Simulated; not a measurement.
Band offsets of CdSe less InP at a (110) junction, both in the zinc blende type (CdSe held in this type, which need not be the stable form) on the lattice of CdSe, plain interfaces, from a 7/7 superlattice relaxed at PBE. Every level ran on that geometry; hybrids on coarser meshes.

Values marked by level come from PBE (plane waves to 420 eV, PAW); r2SCAN (plane waves to 500 eV, PAW); HSE06 (plane waves to 420 eV, PAW). Geometries and values that name no level are of the first. Scalar-relativistic, without spin–orbit coupling; PBE gaps are too small against experiment. Its k-point mesh 6×4×1, Fermi–Dirac width 0.01 eV. HSE06 ran on meshes of its own (5×3×5, 4×3×1); its edges and gaps are taken over the mesh and over extra points off it, mostly where PBE has its edges.

| level | valence offset (eV) | conduction offset (eV) | alignment |
|---|---|---|---|
| r2SCAN | -0.59 | +0.12 | type I |
| HSE06 | (withheld) | (withheld) | – |

### Question
Fill in the missing entries.

### Answer

- HSE06, valence offset (eV): -0.68
- HSE06, conduction offset (eV): +0.17

### Question
Why is there no PBE row?

### Answer
PBE closes the gap, or all but closes it, in a layer or in the superlattice, so band counts don't tell its edges and its line-up can't be trusted.
